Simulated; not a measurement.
Pd, response to strain

The parent structure is Pd in the fcc (Cu type) structure (space group Fm-3m, No. 225; a = 3.945 Å; relaxed with 0.1 eV smearing). Axes: x, y, z lie along the cube axes.

Strains are applied to the cell and any free atomic positions relax; under biaxial strain the out-of-plane vector relaxes too.

Level of theory: PBE, scalar-relativistic without spin-orbit coupling.

Candidates:
(a) biaxial strain +0.90 %, plane normal [001], relaxed out of plane
(b) biaxial strain +4.48 %, plane normal [001], relaxed out of plane
(c) strain tensor (xx, yy, zz, yz, xz, xy) = (−1.66, −0.48, +0.43, −0.85, +1.66, −2.21) %
(d) biaxial strain +3.65 %, plane normal [110], relaxed out of plane

Notes on the quantities. energy relative to the base: free energy F.

Question: Order them by energy relative to the base, highest first.

Answer: (d) biaxial strain +3.65 %, plane normal [110], relaxed out of plane (+31 meV/atom), (b) biaxial strain +4.48 %, plane normal [001], relaxed out of plane (+18 meV/atom), (c) strain tensor (xx, yy, zz, yz, xz, xy) = (−1.66, −0.48, +0.43, −0.85, +1.66, −2.21) % (+17 meV/atom), (a) biaxial strain +0.90 %, plane normal [001], relaxed out of plane (+1.0 meV/atom)

A biaxial case was relaxed in a doubled cell and then solved in the primitive one. No phonon test of stability was made. All final runs are without spin polarisation. Pd lies near a magnetic instability that expansion can trigger; it was not tested.
